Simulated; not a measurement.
A computed series for Hf: response to strain

Base system: Hf in the hcp (Mg type) structure (space group P6_3/mmc, No. 194; a = 3.204 Å, c = 5.073 Å; relaxed with 0.1 eV smearing). Axes: x lies along a and z along c of the hexagonal cell.

Strains are applied to the cell and any free atomic positions relax.

The values are results of PBE, PAW, 420 eV (no spin-orbit coupling), not measurements.

Notes on the quantities. energy relative to the base: free energy F; pressure: mean of the normal stresses, compression positive.

```json
[
 {"variant": "base", "energy relative to the base": "0 meV/atom", "pressure": "0.0 GPa", "volume per atom": "22.55 Å³"},
 {"variant": "uniaxial strain ε_xx = −2.50 %", "energy relative to the base": "+8.1 meV/atom", "pressure": "2.8 GPa", "volume per atom": "21.98 Å³"},
 {"variant": "uniaxial strain ε_xx = −2.00 %", "energy relative to the base": "+5.1 meV/atom", "pressure": "2.2 GPa", "volume per atom": "22.10 Å³"},
 {"variant": "uniaxial strain ε_xx = −1.50 %", "energy relative to the base": "+2.9 meV/atom", "pressure": "1.6 GPa", "volume per atom": "22.21 Å³"},
 {"variant": "uniaxial strain ε_xx = −1.00 %", "energy relative to the base": "+1.3 meV/atom", "pressure": "1.1 GPa", "volume per atom": "22.32 Å³"},
 {"variant": "uniaxial strain ε_xx = −0.50 %", "energy relative to the base": "+0.3 meV/atom", "pressure": "0.5 GPa", "volume per atom": "22.44 Å³"},
 {"variant": "uniaxial strain ε_xx = +0.50 %", "energy relative to the base": "+0.3 meV/atom", "pressure": "-0.5 GPa", "volume per atom": "22.66 Å³"},
 {"variant": "uniaxial strain ε_xx = +1.00 %", "energy relative to the base": "+1.2 meV/atom", "pressure": "-1.0 GPa", "volume per atom": "22.77 Å³"},
 {"variant": "uniaxial strain ε_xx = +1.50 %", "energy relative to the base": "+2.7 meV/atom", "pressure": "-1.5 GPa", "volume per atom": "22.89 Å³"},
 {"variant": "uniaxial strain ε_xx = +2.00 %", "energy relative to the base": "+4.7 meV/atom", "pressure": "-2.0 GPa", "volume per atom": "23.00 Å³"}
]
```

Stability against distortions was not tested. All final runs are without spin polarisation.
